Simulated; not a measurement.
```
CELL_PARAMETERS angstrom
      7.01030     0.00000     0.00000
      0.00000     6.64665     0.00000
      0.00000     0.00000    15.84303
ATOMIC_POSITIONS crystal
  Zn 0.99298 0.01195 0.00199
  S  0.99325 0.37780 0.00013
  Zn 0.67368 0.51195 0.00199
  S  0.67342 0.87780 0.00013
  Zn 0.49298 0.01195 0.11502
  S  0.49325 0.37780 0.11688
  Zn 0.17368 0.51195 0.11502
  S  0.17342 0.87780 0.11688
  Zn 0.00665 0.99713 0.23728
  Se 0.99791 0.37456 0.23903
  Zn 0.66001 0.49713 0.23728
  Se 0.66876 0.87456 0.23903
  Zn 0.50225 0.99816 0.36725
  Se 0.49836 0.37280 0.36666
  Zn 0.16442 0.49816 0.36725
  Se 0.16830 0.87280 0.36666
  Zn 0.00087 0.99874 0.49421
  Se 0.99896 0.37287 0.49510
  Zn 0.66580 0.49874 0.49421
  Se 0.66771 0.87287 0.49510
  Zn 0.50087 0.99874 0.62279
  Se 0.49896 0.37287 0.62190
  Zn 0.16580 0.49874 0.62279
  Se 0.16771 0.87287 0.62190
  Zn 0.00225 0.99816 0.74976
  Se 0.99836 0.37280 0.75034
  Zn 0.66442 0.49816 0.74976
  Se 0.66830 0.87280 0.75034
  Zn 0.50665 0.99713 0.87972
  Se 0.49791 0.37456 0.87797
  Zn 0.16001 0.49713 0.87972
  Se 0.16876 0.87456 0.87797
```

Calculation: PBE (plane waves to 420 eV, PAW). Scalar-relativistic, without spin–orbit coupling; PBE gaps are too small against experiment. Its k-point mesh 4×4×2, Fermi–Dirac width 0.01 eV.

This cell holds two materials in layers. Name them, and give its gap.

A (11-20) superlattice of 2 layers of ZnS and 6 of ZnSe (both in the wurtzite type), in-plane lattice that of ZnSe; the cell holds Zn16S4Se12 (ZnS and ZnSe held in this type, which need not be the stable form).
strain of bulk ZnS held on this lattice, in plane and along the normal: +5.26 and +5.41 %, then -3.25 %
PBE gap of the superlattice over the mesh and listed points off it: 1.25 eV
